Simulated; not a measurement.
Results of PBEsol (PAW) for corundum In₂O₃ (high-pressure phase).

Numerical settings: plane-wave cutoff 520 eV, 8×8×8 k mesh, Fermi–Dirac smearing 0.01 eV, scalar-relativistic PAW data made under PBE.

Cell (relaxed at this level):

```xyz
10
Lattice="2.7563 1.5914 4.8455 -2.7563 1.5914 4.8455 0.0000 -3.1827 4.8455" Properties=species:S:1:pos:R:3 pbc="T T T"
In     0.0000     0.0000     9.3407
In     0.0000     0.0000     5.1957
In     0.0000     0.0000    12.4639
In     0.0000     0.0000     2.0725
O     -1.9409    -0.1791     6.0568
O      1.9409     0.1791     8.4796
O      1.1255    -1.5914     6.0568
O     -1.1255     1.5914     8.4796
O      0.8154     1.7704     6.0568
O     -0.8154    -1.7704     8.4796
```

### Question
What does this level give for the band gap and smallest direct gap on the k points sampled?

### Answer

* **band gap**: 1.11 eV
* **smallest direct gap on the k points sampled**: 1.16 eV

Spin–orbit coupling is not included.

The computed numbers hold no vibrational or temperature effects.

The result took around 21 core-seconds (rough).
